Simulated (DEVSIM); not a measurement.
Structure: Au/ZrO2/SiO2/n-Si capacitor, at 300 K.

```
layer (left to right)  material  thickness (nm)  Nd (cm⁻³)
---------------------  --------  --------------  ---------
1                          ZrO2            27.0          -
2                          SiO2            1.30          -
3                            Si            1200     2.3e17
```

Metal gate on the left, work function 5.1 eV. Fixed charge at the semiconductor interface 0 cm⁻² (in units of +e); no interface traps.

Constants are typed, rounded textbook-type inputs, not results; the design itself was drawn at random and stands for no fabricated device. Values at 300 K.

```
parameter      ZrO2  SiO2       Si
-------------  ----  ----  -------
gap (eV)        5.7     9    1.124
affinity (eV)   2.6   0.9     4.05
permittivity     25   3.9     11.7
Nc (cm⁻³)         -     -  2.86e19
Nv (cm⁻³)         -     -   3.1e19
```

Simulated with DEVSIM: 1D Poisson equation in equilibrium, Boltzmann statistics, complete ionisation; no quantum confinement or tunnelling. Metal contacts follow the ideal Schottky-Mott rule: no Fermi-level pinning, no interface dipoles.

The ZrO2 thickness was swept, all else fixed.

```json
[
 {"ZrO2 thickness (μm)": "0.011", "threshold voltage (band bending 2φF) (V)": "-0.17", "minimum of the low-frequency capacitance (μF/cm²)": "0.145", "capacitance of the dielectric stack (μF/cm²)": "1.14"},
 {"ZrO2 thickness (μm)": "0.015", "threshold voltage (band bending 2φF) (V)": "-0.22", "minimum of the low-frequency capacitance (μF/cm²)": "0.139", "capacitance of the dielectric stack (μF/cm²)": "0.949"},
 {"ZrO2 thickness (μm)": "0.019", "threshold voltage (band bending 2φF) (V)": "-0.27", "minimum of the low-frequency capacitance (μF/cm²)": "0.137", "capacitance of the dielectric stack (μF/cm²)": "0.810"},
 {"ZrO2 thickness (μm)": "0.023", "threshold voltage (band bending 2φF) (V)": "-0.31", "minimum of the low-frequency capacitance (μF/cm²)": "0.133", "capacitance of the dielectric stack (μF/cm²)": "0.706"},
 {"ZrO2 thickness (μm)": "0.027", "threshold voltage (band bending 2φF) (V)": "-0.36", "minimum of the low-frequency capacitance (μF/cm²)": "0.130", "capacitance of the dielectric stack (μF/cm²)": "0.626"},
 {"ZrO2 thickness (μm)": "0.032", "threshold voltage (band bending 2φF) (V)": "-0.42", "minimum of the low-frequency capacitance (μF/cm²)": "0.126", "capacitance of the dielectric stack (μF/cm²)": "0.549"}
]
```

From the first row to the last the threshold voltage (band bending 2φF) goes from -0.17 to -0.42. From the first row to the last the minimum of the low-frequency capacitance goes from 0.145 to 0.126.
